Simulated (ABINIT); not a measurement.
**A short convergence ladder for Rh (Fm-3m, 1 atom in the cell)**

```
Rh
1.0
    0.00000     1.90950     1.90950
    1.90950     0.00000     1.90950
    1.90950     1.90950     0.00000
Rh
1
Direct
  0.00000   0.00000   0.00000
```

Base method: PBE, PAW (JTH v2.0 PBE PAW) (plane waves; ABINIT).

Base settings: pseudos = [Rh.GGA_PBE-JTH.xml]; ecut = 42 Ry; pawecutdg = 84 Ry; pawxcdev = 0; ixc = 11; occopt = 3; tsmear = 0.00367493 Ha; ngkpt = 9 9 9; nshiftk = 1; shiftk = 0 0 0.

The count of work is k-points × plane waves × bands × iterations; it is no time. Core times come from one kind of shared machine, to one figure; runs under 30 s give none.

**The size of a vacancy's supercell**

On Rh (Fm-3m, 2 atoms in the cell), and larger cells.

Steps: 2 x 1 x 1 supercell, one Rh atom taken out, nothing relaxed; 2 x 2 x 1 supercell, one Rh atom taken out, nothing relaxed; and so on, with the mesh thinned in proportion.

Only quantities that move along the ladder and can be compared are tabulated.

```tsv
atoms	unrelaxed vacancy energy (eV)	count of work / last	core time / last (rough)
2	1.775	0.80	0.5
4	2.113	1.8	1
8	1.937	1.0	1
```

Smallest size that holds the unrelaxed vacancy energy within 0.1 eV: not settled: the last two steps still differ by 0.18 eV, over half the tolerance, so the ladder does not show it.

On the base run: the starting cell has typed, rounded lattice constants, without a prior relaxation at this level. Its lattice was rescaled by up to half a per cent. Spin polarisation is off.
